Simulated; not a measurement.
The reference is Fe in the bcc (W type) structure (space group Im-3m, No. 229; a = 2.787 Å; ferromagnetic).

Computed with PBEsol, PAW, 420 eV (no SOC).

Base values:

- Largest site moment: 2.12 μB
- Volume per atom: 10.82 Å³

Now apply this change: hydrostatic tension (pressure −1 GPa).

Problem. Estimate the effect on the largest site moment and volume per atom.

Solution. The largest site moment hardly moves (2.12 μB against 2.13 μB); the volume per atom increases by 0.051 Å³, from 10.82 Å³ to 10.88 Å³.

The magnetic state is the one reached from the starting moments; the real material's order can differ, and small cells can't hold many antiferromagnetic ones. Load acts through the strain it causes; cell and atoms are relaxed under it. Stability against distortions was not tested. The base started in Fmmm and relaxed to Im-3m at this level.
